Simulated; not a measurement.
zinc blende InAs, (001) cell, strained to InAs -1.0% (held in plane at the lattice of InAs strained by -1 %): strain -0.94 and -0.94 % in plane, +0.94 % along the normal after relaxing.

```xyz
4
Lattice="4.3340 0.0000 0.0000 0.0000 4.3340 0.0000 0.0000 0.0000 6.2453" Properties=species:S:1:pos:R:3 pbc="T T T"
In     0.0000     0.0000     0.0000
As     2.1670     0.0000     1.5613
In     2.1670     2.1670     3.1227
As     0.0000     2.1670     4.6840
```

Values marked by level come from PBE (plane waves to 420 eV, PAW); PBE with spin-orbit coupling (plane waves to 420 eV, PAW); HSE06 (plane waves to 420 eV, PAW); HSE06 with spin-orbit coupling (plane waves to 420 eV, PAW). Geometries and values that name no level are of the first. Values not marked SOC have no spin–orbit coupling; PBE gaps are too small against experiment. Its k-point mesh 7×7×5, Fermi–Dirac width 0.01 eV. HSE06 ran on meshes of its own (5×5×3, 4×4×3); its edges and gaps are taken over the mesh and over extra points off it, mostly where PBE has its edges.

All levels ran on one geometry.

| level | mesh | gap (eV) | valence edge over the mean potential (eV) | conduction edge (eV) |
|---|---|---|---|---|
| PBE | 7×7×5 | under 0.05 | – | – |
| HSE06 | 5×5×3 | 0.16 | 1.43 | 1.59 |
| PBE+SOC | 7×7×5 | under 0.05 | – | – |
| HSE06+SOC | 4×4×3 | under 0.05 | – | – |
